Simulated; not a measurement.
TiSi with two functionals, pressure 0.7 GPa

Take TiSi (space group Pnma, No. 62; a = 6.5348 Å, b = 3.6472 Å, c = 5.0091 Å; a cell from a computed database, its experimental status unchecked) as the base.

(Cell as relaxed with PBE.)

Levels (PAW, earlier PAW set): PBE (420 eV, no SOC); r2SCAN (500 eV, spin-orbit coupling left out).

Each level relaxes its own structure.

```
base                  PBE    r2SCAN
---------------  --------  --------
volume per atom  14.92 Å³  14.75 Å³
band gap             zero      zero
```

Now apply this change: a hydrostatic pressure of 0.7 GPa.

```csv
quantity,PBE,r2SCAN
shortest interatomic distance,240.4 pm,[?]
band gap,zero,[?]
```

Predict the r2SCAN column.


- shortest interatomic distance, r2SCAN: 238.7 pm
- band gap, r2SCAN: zero

PBE's shortest interatomic distance lies 1.7 pm above r2SCAN's (0.7 %); the two agree on the band gap. Neither level is exact; r2SCAN is the comparison here, not a measurement.

Load acts through the strain it causes; cell and atoms are relaxed under it. Stability against distortions was not tested. The final runs are not spin-polarised.
